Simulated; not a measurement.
Levels about the gap of amorphous Al₂₄O₃₆ (60 atoms in a cell of 707 Å³, 2.88 g/cm³; zone centre alone, so wide bands show as single levels with stretches between that a denser mesh fills), at the geometry that PBE relaxed, where it gives 0.0 GPa on a denser mesh. The participation number counts the atoms over which a state spreads; weights are charges in smoothed Voronoi cells. The levels come from a single point, so bond lengths are those of that geometry. Method of the levels: PBE, scalar-relativistic without spin-orbit coupling. Sampling: the zone centre alone; Fermi-Dirac width 0.02 eV; no spin polarisation. At PBE the levels at the filled edge of the gap are localised (band-tail or defect states), and the nearest spread-out levels lie 4.0 eV apart at the zone centre.

The cell was made by melting and quenching with the CHGNet potential and then relaxed with DFT. O atoms were pushed apart under 1.9 Å during the dynamics, to hinder bonds among them. The hot cell started wider than the set density and was brought back towards it in steps. It is the lowest in DFT energy of 2 quenches. It is a model cell: composition and starting density were chosen by hand, and all elements were melted together. No dispersion term was used. A short ab initio anneal came between quench and relaxation. Its density started from a set value of 2.97 and ended at 2.88 g/cm³. The simulated quench (nominally 280 K/ps over its main leg) is rapid and tends to freeze in more defects than a deposited or slowly cooled glass has. A cell of this size samples the disorder only roughly. Volume and shape were free in the relaxation.

```csv
"E - E(highest filled), eV",filling,participation number,largest on,weight O,weight Al
-0.51,filled,8.1,"O, 2 neighbours",0.94,0.06
-0.46,filled,11.9,"O, 3 neighbours",0.94,0.06
-0.37,filled,13.8,"O, 3 neighbours",0.94,0.06
-0.32,filled,7.3,"O, 2 neighbours",0.95,0.05
-0.25,filled,6.2,"O, 2 neighbours",0.95,0.05
-0.12,filled,5.6,"O, 3 neighbours",0.95,0.05
0.00,filled,6.3,"O, 3 neighbours",0.95,0.05
3.62,empty,50.4,"Al, 4 neighbours",0.61,0.39
5.74,empty,15.1,"Al, 4 neighbours",0.60,0.40
5.82,empty,15.2,"Al, 4 neighbours",0.58,0.42
6.11,empty,43.3,"O, 3 neighbours",0.66,0.34
```

Most localised among these is the filled level at -0.12 eV, on a O atom, which has 3 neighbours (Al 1.76 Å, Al 1.85 Å, Al 1.98 Å).
